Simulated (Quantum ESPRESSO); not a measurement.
Quantum ESPRESSO run on Al3Sc (P1, 4 atoms in the cell): self-consistent single point.

Method of the run: PBE, GBRV 1.5 ultrasoft (PBE) pseudopotentials (plane waves; Quantum ESPRESSO 7.5).

```xyz
4
Lattice="4.1000 0.0000 0.0000 0.0000 4.1000 0.0000 0.0000 0.0000 4.1000" Properties=species:S:1:pos:R:3 pbc="T T T"
Sc     0.0297    -0.0252    -0.0272
Al     0.0159     1.9937     2.0866
Al     2.0082     0.0603     1.9907
Al     2.0462     2.0712     0.0499
```

Reference input (self-consistent single point, DFT, PBE, plane waves, GBRV 1.5 ultrasoft (PBE) pseudopotentials): ecutwfc = 50 Ry; ecutrho = 400 Ry; occupations = smearing; smearing = gaussian; degauss = 0.0073499 Ry; potentials = {Sc: sc_pbe_v1.uspp.F.UPF, Al: al_pbe_v1.uspp.F.UPF}; K_POINTS = automatic 6 6 6 0 0 0; conv_thr = 1e-09 Ry; mixing_beta = 0.4. This run's input differs from it in these lines:

```diff
@@ -30,3 +30,3 @@
 K_POINTS {automatic}
-6 6 6  0 0 0
+9 9 9  0 0 0
 CELL_PARAMETERS {angstrom}
```

Log, with long lists cut:

```
     Self-consistent Calculation

     iteration #  1     ecut=    50.00 Ry     beta= 0.40

     Threshold (ethr) on eigenvalues was too large:
     Diagonalizing with lowered threshold

     total energy              =    -114.57275711 Ry
     estimated scf accuracy    <       0.04453930 Ry

     iteration #  2     ecut=    50.00 Ry     beta= 0.40

     total energy              =    -114.57622732 Ry
     estimated scf accuracy    <       0.01204434 Ry

     iteration #  3     ecut=    50.00 Ry     beta= 0.40

     total energy              =    -114.57662436 Ry
     estimated scf accuracy    <       0.00277521 Ry

   [... 6 blocks of this kind left out ...]

     iteration # 10     ecut=    50.00 Ry     beta= 0.40

     negative rho (up, down):  1.613E-06 0.000E+00

     total energy              =    -114.57687438 Ry
     estimated scf accuracy    <          3.8E-09 Ry

     iteration # 11     ecut=    50.00 Ry     beta= 0.40

     negative rho (up, down):  1.610E-06 0.000E+00
     End of self-consistent calculation

     Number of k-points >= 100: set verbosity='high' to print the bands.

     the Fermi energy is     9.1269 ev

!    total energy              =    -114.57687438 Ry
     estimated scf accuracy    <          3.7E-10 Ry
     smearing contrib. (-TS)   =      -0.00085054 Ry
     internal energy E=F+TS    =    -114.57602384 Ry

     convergence has been achieved in  11 iterations

     negative rho (up, down):  1.610E-06 0.000E+00

     Forces acting on atoms (cartesian axes, Ry/au):

     atom    1 type  1   force =    -0.01797522    0.00545524    0.00791416
     atom    2 type  2   force =    -0.00531154    0.01394819   -0.01012753
     atom    3 type  2   force =     0.01646019   -0.01423814    0.01356164
     atom    4 type  2   force =     0.00682657   -0.00516529   -0.01134826

     Total force =     0.040006     Total SCF correction =     0.000007

     negative rho (up, down):  1.610E-06 0.000E+00
          total   stress  (Ry/bohr**3)                   (kbar)     P=        6.39
   0.00003860  -0.00001785   0.00000333            5.68       -2.63        0.49
  -0.00001785   0.00005204  -0.00001736           -2.63        7.66       -2.55
   0.00000333  -0.00001736   0.00003973            0.49       -2.55        5.84

   JOB DONE.
```

The run converged in 11 iterations. Against the reference run the free energy falls by 1.4 meV/atom, the pressure hardly changes (0.55 to 0.64 GPa) and the largest force hardly changes (0.660 to 0.659 eV/Å).

The starting cell has typed, rounded lattice constants, without a prior relaxation at this level. Its atoms were displaced at random from the sites of space group no. 221.

Cost on one core of a shared machine: roughly 3 min.
